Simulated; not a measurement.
Periodic model of Si(100) with buckled dimers, 5 layers (cell 7.7 x 15.3 Å; k mesh 2x1x1). Geometries come from PBE-D3(BJ) (plane waves to 420 eV, PAW). The slab states were run without spin polarisation. Energies are electronic; tops by NEB or saddle search, between relaxed ends that need not be the lowest states, on an unconverged cell and mesh. The saddle order is not shown.

Step: CO2 binds by two atoms to two surface sites (intradimer).

Q: The k mesh is made denser (doubled along each surface axis, or two more points from three on) for single points on the same geometries. What does that buy, and at what cost?

A: The barrier goes from 0.21 eV to 0.23 eV and the reaction energy from -0.76 eV to -0.73 eV, for roughly 2.4 times the cost of a single point.

This adsorbed start lies 0.05 eV over the lowest one found with the same atoms.
